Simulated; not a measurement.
Hypothetical P6_3/mmc SnSe2: thickness series

Take SnSe2 in the 2H-MoS2 type structure (space group P6_3/mmc, No. 194; a hypothetical phase, not in the database extracts checked; layered, stacked along the Cartesian z axis) as the base.

```xyz
6
Lattice="3.8332 0.0000 0.0000 -1.9166 3.3197 0.0000 0.0000 0.0000 11.5051" Properties=species:S:1:pos:R:3 pbc="T T T"
Sn     0.0000     2.2131     2.8763
Sn     1.9166     1.1066     8.6288
Se     0.0000     2.2131     6.8908
Se     1.9166     1.1066     1.1383
Se     1.9166     1.1066     4.6143
Se     0.0000     2.2131    10.3668
```

Free-standing slabs (3 atom(s) a layer) normal to the stacking axis with 15 Å of vacuum; in-plane cell relaxed.

Level of theory: PBE-D3(BJ) (PAW, scalar-relativistic without spin-orbit coupling), earlier PAW set.

Notes on the quantities. excess energy per area of both faces: slab less bulk energy over the cell's area: twice a surface energy; uncertain by up to 0.2 J/m².

```tsv
case	excess energy per area of both faces	in-plane lattice parameter a	shortest interatomic distance	thickness between the outermost nuclei
base	–	3.833 Å	2.814 Å	–
1 layer	0.63 J/m²	3.754 Å	2.769 Å	3.45 Å
2 layers	0.6 J/m²	3.796 Å	2.763 Å	9.12 Å
3 layers	0.6 J/m²	3.811 Å	2.770 Å	[?]
4 layers	0.5 J/m²	3.816 Å	[?]	20.65 Å
```

### Question
Fill in the withheld entries from the trend.

### Answer

- 3 layers, thickness between the outermost nuclei: 14.88 Å
- 4 layers, shortest interatomic distance: 2.767 Å

Slab and bulk use different k-meshes, which limits the precision of the excess energy. Stability against distortions was not tested. All final runs are without spin polarisation.
